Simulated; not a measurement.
Ni on a cation site across 5 hosts. Level of theory: PBE, PAW (plane waves to 420 eV). Charged cells are image-corrected; levels are uncertain by tenths of an eV from the finite cells and corrections alone (more in zinc-blende AlN, whose potential alignment is doubtful), PBE's too small gaps add their own error, spin–orbit coupling is left out, only levels at least 0.1 eV inside the gap count (those within 0.2 eV of an edge may still be shallow), and each defect is the lowest state found from one start.

```json
[
 {"host": "metastable 2H silicon carbide", "site at the start": "the Si site", "sites, k-points": "96, 2×2×2 shifted", "gap (eV)": "2.31", "localised charge states": "+1, 0, −1, −2", "levels above the VBM (eV)": "(+1/0) 0.27; (0/−1) 0.76; (−1/−2) 1.99"},
 {"host": "4H silicon carbide", "site at the start": "the Si(h) site", "sites, k-points": "96, 2×2×2 shifted", "gap (eV)": "2.23", "localised charge states": "+1, 0, −1, −2", "levels above the VBM (eV)": "(+1/0) 0.33; (0/−1) 0.83; (−1/−2) 1.98"},
 {"host": "wurtzite AlN", "site at the start": "the Al site", "sites, k-points": "96, 2×2×2 shifted", "gap (eV)": "4.03", "localised charge states": "+1, 0, −1, −2", "levels above the VBM (eV)": "(+1/0) 0.20; (0/−1) 1.95; (−1/−2) 3.46"},
 {"host": "metastable zinc-blende AlN", "site at the start": "the Al site", "sites, k-points": "64, 2×2×2 shifted", "gap (eV)": "3.31", "localised charge states": "+1, 0, −1", "levels above the VBM (eV)": "(+1/0) 0.35; (0/−1) 2.08"},
 {"host": "corundum", "site at the start": "the Al site", "sites, k-points": "120, 2×2×2 Γ-centred", "gap (eV)": "5.85", "localised charge states": "+1, 0, −1, −2", "levels above the VBM (eV)": "(+1/0) 1.27; (0/−1) 1.96; (−1/−2) 5.43"}
]
```

The lowest level as a share of the PBE gap (the order of the first four is within the uncertainty of the levels): wurtzite AlN: 0.20 / 4.03 = 0.05; metastable zinc-blende AlN: 0.35 / 3.31 = 0.11; metastable 2H silicon carbide: 0.27 / 2.31 = 0.12; 4H silicon carbide: 0.33 / 2.23 = 0.15; corundum: 1.27 / 5.85 = 0.22.
